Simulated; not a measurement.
Starting structure for O on the 1x1 (0001) surface of hexagonal La2O3 (cut with top plane O), one in a 2x2 cell, started at the site 'top O'.

Host crystal: hexagonal La2O3, with a band gap (PBE, scalar-relativistic without spin-orbit coupling).

```yaml
crystal:
  lattice:
    - [7.88132, 0.00000, 0.00000]
    - [-3.94066, 6.82542, 0.00000]
    - [0.00000, 0.00000, 30.00000]
  atoms:
    - { symbol: O, position: [0.33333, 0.16667, 0.32544] }
    - { symbol: O, position: [0.33333, 0.66667, 0.32544] }
    - { symbol: O, position: [0.83333, 0.16667, 0.32544] }
    - { symbol: O, position: [0.83333, 0.66667, 0.32544] }
    - { symbol: La, position: [0.16667, 0.33333, 0.34602] }
    - { symbol: La, position: [0.16667, 0.83333, 0.34602] }
    - { symbol: La, position: [0.66667, 0.33333, 0.34602] }
    - { symbol: La, position: [0.66667, 0.83333, 0.34602] }
    - { symbol: O, position: [0.00000, 0.00000, 0.39723] }
    - { symbol: O, position: [0.00000, 0.50000, 0.39723] }
    - { symbol: O, position: [0.50000, 0.00000, 0.39723] }
    - { symbol: O, position: [0.50000, 0.50000, 0.39723] }
    - { symbol: La, position: [0.33333, 0.16667, 0.44785] }
    - { symbol: La, position: [0.33333, 0.66667, 0.44785] }
    - { symbol: La, position: [0.83333, 0.16667, 0.44785] }
    - { symbol: La, position: [0.83333, 0.66667, 0.44785] }
    - { symbol: O, position: [0.16667, 0.33333, 0.47005] }
    - { symbol: O, position: [0.16667, 0.83333, 0.47005] }
    - { symbol: O, position: [0.66667, 0.33333, 0.47005] }
    - { symbol: O, position: [0.66667, 0.83333, 0.47005] }
    - { symbol: O, position: [0.33333, 0.16667, 0.52995] }
    - { symbol: O, position: [0.33333, 0.66667, 0.52995] }
    - { symbol: O, position: [0.83333, 0.16667, 0.52995] }
    - { symbol: O, position: [0.83333, 0.66667, 0.52995] }
    - { symbol: La, position: [0.16667, 0.33333, 0.55215] }
    - { symbol: La, position: [0.16667, 0.83333, 0.55215] }
    - { symbol: La, position: [0.66667, 0.33333, 0.55215] }
    - { symbol: La, position: [0.66667, 0.83333, 0.55215] }
    - { symbol: O, position: [0.00000, 0.00000, 0.60277] }
    - { symbol: O, position: [0.00000, 0.50000, 0.60277] }
    - { symbol: O, position: [0.50000, 0.00000, 0.60277] }
    - { symbol: O, position: [0.50000, 0.50000, 0.60277] }
    - { symbol: La, position: [0.33333, 0.16667, 0.65398] }
    - { symbol: La, position: [0.33333, 0.66667, 0.65398] }
    - { symbol: La, position: [0.83333, 0.16667, 0.65398] }
    - { symbol: La, position: [0.83333, 0.66667, 0.65398] }
    - { symbol: O, position: [0.16667, 0.33333, 0.67456] }
    - { symbol: O, position: [0.16667, 0.83333, 0.67456] }
    - { symbol: O, position: [0.66667, 0.33333, 0.67456] }
    - { symbol: O, position: [0.66667, 0.83333, 0.67456] }
    - { symbol: O, position: [0.16667, 0.33333, 0.71923] }
```

Level of theory: PBE (plane waves to 420 eV, PAW).

Set-up: 41 atoms, 10.5 Å thick at the start under the adsorbate (thin: gaps and levels are the slab's own); mesh 3x3x1; 0.01 eV smearing; dipole correction on; 20 atoms held, the rest relaxed; symmetry of the start imposed; spin-polarised, no spin-orbit, no U, no dispersion correction. Held atoms (counted from 1): 1, 2, 3, 4, 5, 6, 7, 8, 9, 10, 11, 12, 13, 14, 15, 16, 17, 18, 19, 20.

**Question.** Which atoms move most when this structure relaxes, how far, and what energy is gained?

**Answer.** the energy falls by 1.45 eV; the adsorbate paired with a surface O atom. The run ends with a moment of 0.0 μB a cell. At the end it is bonded to 3 La + O. In PBE it is, or lies within 0.03 eV of, the lowest of the starts that converged. Moves over a fifth of the largest (Å, atoms counted from 1):

```
atom     Δx     Δy     Δz
----  -----  -----  -----
O37    0.00   0.00  -1.03
O41    0.00   0.00  -0.89
O29    0.00  -0.33  -0.02
O30   -0.29   0.17  -0.02
O32    0.29   0.17  -0.02
O31    0.00   0.00   0.27
```

Path of the relaxation:

```
step  E − E_final (eV)  largest force component (eV/Å)
----  ----------------  ------------------------------
1                1.448                           5.171
2                1.183                           2.652
4                0.464                           0.534
5                0.275                           0.489
7                0.106                           0.735
8                0.025                           0.280
11               0.000                           0.036
12               0.000                           0.011
```
